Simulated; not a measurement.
## A self-consistent single point of BaMgTiB2O6 (R3, 11 atoms in the cell) with the unnamed code

Method of the run: PBEsol, default PAW files made with PBE (plane waves; the unnamed code).

The input file:

Unnamed-code input:
```yaml
# BaMgTi(BO3)2
crystal:
  lattice:
    - [2.577995, 1.488406, 6.571027]
    - [-2.577995, 1.488406, 6.571027]
    - [0.000000, -2.976812, 6.571027]
  atoms:
    - { symbol: Ba, position: [0.042320, 0.042320, 0.042320] }
    - { symbol: Mg, position: [0.872017, 0.872017, 0.872017] }
    - { symbol: Ti, position: [0.499633, 0.499633, 0.499633], spin: 1.0 }
    - { symbol: B, position: [0.756167, 0.756167, 0.756167] }
    - { symbol: B, position: [0.231270, 0.231270, 0.231270] }
    - { symbol: O, position: [0.630670, 0.583840, 0.066590] }
    - { symbol: O, position: [0.066590, 0.630670, 0.583840] }
    - { symbol: O, position: [0.583840, 0.066590, 0.630670] }
    - { symbol: O, position: [0.956870, 0.236240, 0.499380] }
    - { symbol: O, position: [0.499380, 0.956870, 0.236240] }
    - { symbol: O, position: [0.236240, 0.499380, 0.956870] }
kpoints:
  mp_grid: { grid: [5, 5, 5] }
hamiltonian:
  xc: pbesol
  pseudopotentials: { kind: paw }
magnetization:
  spin_polarized: true
scf:
  occupations: { method: gaussian, width: 0.2 }
output:
  forces: true
  eigenvalues: true
  stress: true
```

The program printed (abridged):

```
WARN basis.ecutwfc = 420 eV, the default
WARN dft: RAYON_NUM_THREADS=1 ignored (pool sized by the plan → 1); use --threads N
Pseudopotentials: kind: paw
Pseudopotential: Ba, paw, valence charge 10
Pseudopotential: Mg, paw, valence charge 10
Pseudopotential: Ti, paw, valence charge 12
Pseudopotential: B, paw, valence charge 3
Pseudopotential: O, paw, valence charge 6
Crystal: 11 atoms, lattice volume = 151.282 Å³
Basis set: ecut = 420 eV, 2967 PW (Γ), exchange–correlation on 100×100×100 points (8 copies of the dense FFT grid, shifted against one another)
Bands: 49, of which v1, the nominal top of the filled ones, is band 37 counted from 1 (36 counted from 0)
Symmetry: 3 space group operations
Space group: R3 (ITA 146), of the structure as read, at distance tolerance 5.3e-5 Å
Magnetic group: BNS 146.10 (UNI 1240), of the structure as read, at distance tolerance 5.3e-5 Å
k-points: 23 of 125 (time reversal used)
PAW frozen core: Ba, regenerated for the run's functional, and the local potential with it
PAW frozen core: Mg, regenerated for the run's functional, and the local potential with it
PAW frozen core: Ti, regenerated for the run's functional, and the local potential with it
PAW frozen core: B, regenerated for the run's functional, and the local potential with it
PAW frozen core: O, regenerated for the run's functional, and the local potential with it
Initial density: superposition of atomic densities (chi_scale 0.1, normalization cell, long waves kept (reshape's long-wave potential 0.04 eV rms))
Starting moments: Σ|m| = 1 μB on 1 of 11 sites
Initial wavefunctions: pseudopotential atomic-orbital guess
Eigensolver: davidson
Functional: x = pbesol(κ = 0.804, μ = 0.12345679012345678), c = pbesol(β = 0.046)
SCF iter   1: F=—  HF=-13932.184007 eV  |F-HF|=—  |Δ(HF+E_count)|=         —  Δρ=5.28e-2 (↑5.28e-2 ↓2.80e-2)  dr2=8.99e0  dr2_m=7.81e-1  M=2.000 μB ∫|m|=2.067 μB  β_m=0.30  ethr=3.10e-3  ⟨swp⟩=11.6  Hψ=12144  notcnv=0
Mixer restart at iter 1: flushing history
all-band conjugate gradients solve this SCF's bands
preconditioner: auto → Kerker (q_TF=auto, 2.422 Å⁻¹)
spin=Collinear: Kerker preconditioning applied to the charge; magnetization (m = ρ↑ − ρ↓) channel mixes plain (no charge-response kernel on spin).
SCF iter   2: F=—  HF=-13931.661851 eV  |F-HF|=—  |Δ(HF+E_count)|=   5.22e-1  Δρ=3.46e-2 (↑3.46e-2 ↓2.14e-2)  dr2=5.22e0  dr2_m=2.92e-1  M=1.999 μB ∫|m|=2.061 μB  β_m=0.62  ethr=3.10e-3  ⟨swp⟩=2.8  Hψ=4525  notcnv=0  defer=250
   [... lines left out ...]
SCF iter  14: F=—  HF=-13930.327248 eV  |F-HF|=—  |Δ(HF+E_count)|=   1.52e-7  Δρ=8.67e-6 (↑8.67e-6 ↓6.72e-6)  dr2=6.99e-7  dr2_m=1.52e-8  M=1.960 μB ∫|m|=2.035 μB  β_m=0.98  ethr=3.86e-9  ⟨swp⟩=2.0  Hψ=3116  notcnv=0  defer=195
SCF iter  15: F=—  HF=-13930.327248 eV  |F-HF|=—  |Δ(HF+E_count)|=   2.91e-8  Δρ=6.71e-6 (↑6.71e-6 ↓4.17e-6)  dr2=3.31e-7  dr2_m=7.88e-9  M=1.960 μB ∫|m|=2.035 μB  β_m=0.99  ethr=9.44e-10  ⟨swp⟩=2.0  Hψ=3370  notcnv=0  defer=195
SCF iter  16: F=—  HF=-13930.327248 eV  |F-HF|=—  |Δ(HF+E_count)|=   5.22e-8  Δρ=1.41e-6 (↑1.41e-6 ↓1.37e-6)  dr2=2.11e-8  dr2_m=4.75e-10  M=1.960 μB ∫|m|=2.035 μB  β_m=1.00  ethr=4.48e-10  ⟨swp⟩=2.3  Hψ=3852  notcnv=0  defer=195
SCF iter  17: F=-13930.327248 eV  HF=-13930.327248 eV  |F-HF|=8.73e-9  |Δ(HF+E_count)|=  8.51e-10  Δρ=1.25e-6 (↑1.25e-6 ↓8.17e-7)  dr2=1.10e-8  dr2_m=2.22e-10  M=1.960 μB ∫|m|=2.035 μB  ethr=2.85e-11  ⟨swp⟩=15.0  Hψ=12634  notcnv=0
SCF 1 converged in 17 iterations: F = -13930.327248 eV  dr2 = 1.10e-8
SCF converged after 17 iterations
Magnetization: 1.9595 μB (37.9798 up, 36.0202 down)
Absolute magnetization: 2.0378 μB (∫|ρ↑−ρ↓|, with the PAW one-centre terms)
Spin contamination: 0.0102 ħ² per cell (⟨S²⟩ above its minimum at these occupations)
Per-site moments (μB): [0.0111, 0.0050, 1.2164, 0.0023, 0.0065, [...]
Free energy (F): -13930.327248 eV
Harris-Foulkes:  -13930.327248 eV  (|F-HF|=8.73e-9)
Internal energy: -13930.204079 eV  (E = F + TS)
E sigma→0 (E₀):  -13930.265664 eV
Entropy (-TS):   -0.123169 eV (-11.197 meV/atom)
Fermi energy:    9.133625 eV
--- Per-component energies (eV) ---
  E_band       = -704.656521
  E_kinetic    = 1669.015568
  E_local      = -6480.303741  (includes V_loc(G=0)·N_el)
  E_nonlocal   = 481.126298
  E_hartree    = 2506.720451
  E_xc         = -792.903624
  E_vxc        = -930.753241  (∫ρ·V_xc dr)
  E_paw        = -7512.412825  (= ΣΔE_a)
  E_vpaw       = -457.197892  (= ΣTr[D̂ρ^β])
  E_aug_tail   = 0.014982  (compensation charges beyond the density's cutoff)
  E_ewald      = -3802.052017
  E_core_change = 0.590829  (= ΣΔE_core)
  E_smearing   = -0.123169  (= −TS)
  E_closure    = 0.000000  (closes the sum)
  Σ components = -13930.327248   (vs F -13930.327248, Δ=0.00e0)
--- Forces (eV/Å), atoms counted from 1 ---
  atom   1  Ba     0.00000000     0.00000000     0.38022371
  atom   2  Mg    -0.00000000     0.00000000     0.05249514
  atom   3  Ti    -0.00000000    -0.00000000    -0.28252185
  atom   4  B      0.00000000     0.00000000    -0.10640744
  atom   5  B     -0.00000000     0.00000000    -0.05579735
  atom   6  O     -0.00020416     0.00323899     0.12373709
  atom   7  O     -0.00270297    -0.00179630     0.12373709
  atom   8  O      0.00290712    -0.00144269     0.12373709
  atom   9  O     -0.04188273     0.02549630    -0.11975815
  atom  10  O     -0.00113908    -0.04901966    -0.11975815
   [... lines left out ...]
--- Stress (GPa, compression-positive) ---
       -4.596735       0.000003      -0.000000
       -0.000003      -4.596735      -0.000000
       -0.000000      -0.000000      -2.467989
  P = ⅓ Tr σ = -3.8872 GPa (-38.872 kbar)
  The stress holds the Pulay correction. Without it, at fixed plane waves, as pw.x and ABINIT print it: P = -4.4066 GPa
--- Band table (eV; the first three rows and the last of 46) ---
  k-point 0 ↑: bands = ["-67.8747", "-48.8331", "-34.9205", "-34.7815", "-34.7815", "-25.3410", "-25.2270", "-25.2270", "-20.0984", "-13.4448", "-13.0981", "-11.7811", "-11.7811", "-11.6695", "-11.6695", "-5.4160", "-5.4160", "-5.3923", "-0.9922", [...]
  k-point 1 ↑: bands = ["-67.8747", "-48.8331", "-34.9205", "-34.7815", "-34.7815", "-25.3407", "-25.2277", "-25.2271", "-20.0907", "-13.4215", "-13.0827", "-11.8328", "-11.7897", "-11.7313", "-11.6845", "-5.4716", "-5.3492", "-5.2391", "-0.8264", [...]
  k-point 2 ↑: bands = ["-67.8747", "-48.8331", "-34.9205", "-34.7816", "-34.7816", "-25.3404", "-25.2288", "-25.2273", "-20.0782", "-13.3897", "-13.0409", "-11.9624", "-11.8149", "-11.7790", "-11.7114", "-5.4609", "-5.2390", "-5.0959", "-0.6411", [...]
  k-point 22 ↓: bands = ["-67.8698", "-47.4021", "-34.9155", "-34.7752", "-34.7752", "-24.1058", "-23.7045", "-23.7037", "-20.0776", "-13.4007", "-13.0645", "-11.8082", "-11.7701", "-11.7177", "-11.6734", "-5.4211", "-5.3316", "-5.2129", "-0.7680", [...]
```

The run converged in 17 iterations.

The starting cell comes from a database of computed structures (which also holds hypothetical and non-ambient phases and stackings), without a prior relaxation at this level. With one magnetic atom in the cell only a parallel order is possible. With a pressure of about -4 GPa the cell is away from its equilibrium volume at this level. The unnamed code's pressure includes its estimate of the finite-basis (Pulay) stress. Without the estimate this run gives -4.41 GPa.

Cost on one core of a shared machine: roughly 70 s.
